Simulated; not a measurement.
The parent structure is GaSe in the beta-GaS type structure (space group P6_3/mmc, No. 194; a = 3.7048 Å, c = 15.5083 Å; layered, stacked along the Cartesian z axis).

Method: Kohn–Sham DFT with the PBEsol-D3(BJ) functional, run with PAW and 420 eV plane waves, no spin-orbit coupling.

Before the change:

```
Item                          Result
-------------------  ---------------
Band gap                     0.82 eV
Lattice parameter a          3.705 Å
Gap character        indirect, Γ → M
```

One thing is altered: the layers are restacked (two layers a cell, second turned by 180° and shifted by a/√3 the other way, start P6_3/mmc; a/√3 is a third of the long diagonal of a hexagonal layer's cell, and shifts in brackets are in units of the in-plane vectors) and relaxed.

Starting cell:

```yaml
crystal:
  lattice:
    - [-1.85241, -3.20846, 0.00000]
    - [-1.85241, 3.20846, 0.00000]
    - [0.00000, 0.00000, -15.50834]
  atoms:
    - { symbol: Se, position: [0.66667, 0.33333, 0.00000] }
    - { symbol: Ga, position: [0.33333, 0.66667, 0.92396] }
    - { symbol: Ga, position: [0.33333, 0.66667, 0.76842] }
    - { symbol: Se, position: [0.66667, 0.33333, 0.69238] }
    - { symbol: Se, position: [0.00000, 0.00000, 0.50000] }
    - { symbol: Ga, position: [0.33333, 0.66667, 0.42396] }
    - { symbol: Ga, position: [0.33333, 0.66667, 0.26842] }
    - { symbol: Se, position: [0.00000, 0.00000, 0.19238] }
```

Task: Estimate the effect on the band gap, energy relative to the base, lattice parameter a and gap character.

Result: The band gap decreases by 0.10 eV to 0.72 eV; the energy decreases by 1 meV/atom; the lattice parameter a goes up by 0.011 Å to 3.716 Å; the gap character (in this cell's own zone, which can be folded) becomes direct at Γ (base: indirect, Γ → M).

Gaps are read on the SCF mesh and a high-symmetry path. Whether these cells are dynamically stable was not tested.
